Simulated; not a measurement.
Take VN in the rock salt structure (space group Fm-3m, No. 225; a = 4.119 Å; ferromagnetic; relaxed with 0.1 eV smearing) as the base. Axes: x, y, z lie along the cube axes.

Calculations: r2SCAN, spin-orbit coupling left out, earlier PAW set.

Strains are applied to the cell and any free atomic positions relax; under biaxial strain the out-of-plane vector relaxes too.

One change was made to it. Results:

```tsv
quantity	base	after
pressure (mean of the normal stresses, compression positive)	0.0 GPa	0.9 GPa
largest site moment	0.67 μB	0.73 μB
magnetic state	ferromagnetic	ferromagnetic
```

What was done to the base?
A) uniaxial strain ε_yy = +2.55 %
B) tensor shear ε_xz = −1.95 %
C) biaxial strain +3.17 %, plane normal [111], relaxed out of plane
D) uniaxial strain ε_xx = −3.69 %

B, tensor shear ε_xz = −1.95 %. For comparison, the pressure in the other runs: uniaxial strain ε_xx = −3.69 % gives 10.2 GPa; biaxial strain +3.17 %, plane normal [111], relaxed out of plane gives -6.4 GPa; uniaxial strain ε_yy = +2.55 % gives -3.9 GPa.

The magnetic state is the one reached from the starting moments; the real material's order can differ, and small cells can't hold many antiferromagnetic ones. Stability against distortions was not tested. Seeded moments were not kept for the base and uniaxial strain ε_xx = −3.69 %.
